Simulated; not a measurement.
monolayer 1H WSe2 under biaxial strain, in the program (plane waves at 420 eV, PAW): atoms relaxed with PBE at each strain, HSE06 single points on those structures. Levels are read on the runs' k-meshes and count down from the vacuum level; no spin-orbit coupling.

```yaml
crystal:
  lattice:
    - [3.32022, 0.00000, 0.00000]
    - [-1.66011, 2.87540, 0.00000]
    - [0.00000, 0.00000, 22.50000]
  atoms:
    - { symbol: W, position: [0.33333, 0.66667, 0.50000] }
    - { symbol: Se, position: [0.66667, 0.33333, 0.57459] }
    - { symbol: Se, position: [0.66667, 0.33333, 0.42541] }
```

```
strain (%)  energy cost, PBE (eV a cell)  thickness (Å)  valence edge, PBE (eV)  conduction edge, PBE (eV)  valence edge, HSE06 (eV)  conduction edge, HSE06 (eV)
----------  ----------------------------  -------------  ----------------------  -------------------------  ------------------------  ---------------------------
-4                                     ?           3.46                    4.94                          ?                      5.34                            ?
-2                                 0.035           3.41                    5.01                       3.43                      5.40                         3.29
+0                                 0.000           3.36                    5.09                       3.54                      5.47                         3.47
+2                                 0.033           3.31                    5.19                       3.87                      5.56                         3.83
+4                                 0.125           3.26                       ?                          ?                      5.59                         4.15
+6                                     ?           3.22                    5.10                       4.41                      5.50                         4.44
```

**Question.** What belongs in the gaps?

**Answer.** 
- -4, energy cost, PBE (eV a cell): 0.148
- -4, conduction edge, PBE (eV): 3.48
- -4, conduction edge, HSE06 (eV): 3.35
- +4, valence edge, PBE (eV): 5.18
- +4, conduction edge, PBE (eV): 4.16
- +6, energy cost, PBE (eV a cell): 0.272

The program is a quantum-chemistry and plane-wave code.
